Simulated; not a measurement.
WS2, a three-layer film with vacuum along c, not the bulk crystal (P-6m2, No. 187, 9 atoms in the cell; start mp-1025571; a measured phase of this formula has another space group)

All values below come from PBEsol (plane waves, PAW).

Settings: plane-wave cutoff 520 eV, 12×12×2 k mesh (along the axes of the cell as run), Fermi–Dirac smearing 0.01 eV, no spin polarisation, scalar-relativistic PAW data made under PBE.

Cell (relaxed at this level):

```cif
data_S6W3
_chemical_formula_sum 'W3 S6'
_space_group_name_H-M_alt 'P 1'
_space_group_IT_number 1
_cell_length_a 3.14592
_cell_length_b 3.14592
_cell_length_c 28.31591
_cell_angle_alpha 90.000
_cell_angle_beta 90.000
_cell_angle_gamma 120.000
loop_
_space_group_symop_operation_xyz
  'x, y, z'
loop_
_atom_site_label
_atom_site_type_symbol
_atom_site_fract_x
_atom_site_fract_y
_atom_site_fract_z
_atom_site_occupancy
W1 W 0.00000 0.00000 0.65970 1
W2 W 0.66667 0.33333 0.88386 1
W3 W 0.66667 0.33333 0.43557 1
S1 S 0.00000 0.00000 0.93918 1
S2 S 0.00000 0.00000 0.49094 1
S3 S 0.66667 0.33333 0.71506 1
S4 S 0.00000 0.00000 0.82849 1
S5 S 0.00000 0.00000 0.38025 1
S6 S 0.66667 0.33333 0.60434 1
```

```yaml
band_gap: 1.33 eV (on the SCF k mesh)
"Γ–Γ gap": 2.57 eV
```

Note: the relaxation could not lower the start's symmetry, so the cell can be a saddle point above a distorted one; the three layers sit close together and a wide vacuum gap parts them from their periodic images, so c is no lattice constant of bulk WS2 and the gaps are those of the film. The level has no dispersion term, so the spacing between the layers can be off.

Spin–orbit coupling is not included.

It cost around 7 core-minutes (rough) of CPU time.

A start named mp-… is a Materials Project structure, which need not be a measured phase.
